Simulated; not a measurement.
The parent structure is ZnO in the wurtzite structure (space group P6_3mc, No. 186; a = 3.231 Å, c = 5.216 Å).

Levels (PAW, earlier PAW set): PBEsol (420 eV, spin-orbit coupling left out); r2SCAN (500 eV, no spin-orbit coupling).

The geometry is relaxed with PBEsol.

- PBEsol electron mass = 0.13 mₑ (at Γ)
- PBEsol lowest conduction level above the VBM at special points = Γ 0.70 eV; A 3.38 eV; L 5.60 eV; M 5.73 eV
- PBEsol pressure = 0.00 GPa

### Question
Predict the electron mass, lowest conduction level above the VBM at special points and pressure from r2SCAN.

### Answer
The electron mass goes from 0.13 mₑ (at Γ) to 0.19 mₑ (at Γ); the lowest conduction level above the VBM at special points becomes Γ 1.23 eV; A 3.94 eV; L 6.27 eV; M 6.44 eV (PBEsol: Γ 0.70 eV; A 3.38 eV; L 5.60 eV; M 5.73 eV); the pressure goes from zero to 0.28 GPa.

Single points use the geometry relaxed with PBEsol. Their cutoffs differ, which shifts pressures a little. The levels and masses belong to the bands next to the band gap. Effective masses come from finite differences of ±0.01 Å⁻¹. No phonon test of stability was made.
